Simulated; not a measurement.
Relaxation of the outer planes of the (100) surface of rock-salt NbC in its 1x1 cell (cut with top plane C + Nb, bottom plane C + Nb), outermost plane spacing 2.24 Å in the ideal cut.

Level of theory: PBE (plane waves to 420 eV, PAW).

Set-up: 12 atoms, C6Nb6, 11.2 Å thick at the start; mesh 12x12x1; 0.1 eV smearing; dipole correction on; all atoms relaxed; held to the start's symmetry, so lower structures may exist; no spin, no spin-orbit, no U.

```json
[
 {"plane": "1", "atoms": "C + Nb", "bulk spacing to the next (Å)": "2.243", "relaxed spacing (Å)": "[?]", "change (%)": "[?]", "rumpling (Å)": "[?]"},
 {"plane": "2", "atoms": "C + Nb", "bulk spacing to the next (Å)": "2.243", "relaxed spacing (Å)": "2.235", "change (%)": "-0.4", "rumpling (Å)": "0.06 (C outermost)"}
]
```

**Question.** Some entries are withheld; supply them.

**Answer.** 
- 1, relaxed spacing (Å): 2.200
- 1, change (%): -1.9
- 1, rumpling (Å): 0.18 (C outermost)
